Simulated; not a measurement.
# Antifluorite Rb2S

Calculation: rVV10 (plane waves, PAW).

Numerical settings: plane-wave cutoff 520 eV, 8×8×8 k mesh, Fermi–Dirac smearing 0.01 eV, scalar-relativistic PAW data made under PBE.

Cell: relaxed at this level.

equilibrium volume per atom: 38.58 Å³/atom
bulk modulus: 18.4 GPa
band gap: 1.62 eV
smallest direct gap on the k points sampled: 2.02 eV
lattice parameter a: 7.736 Å
pressure derivative B′ of the bulk modulus: 4.5

Spin–orbit coupling is not included.

The computed numbers hold no vibrational or temperature effects.

The program is a code for electronic structure.
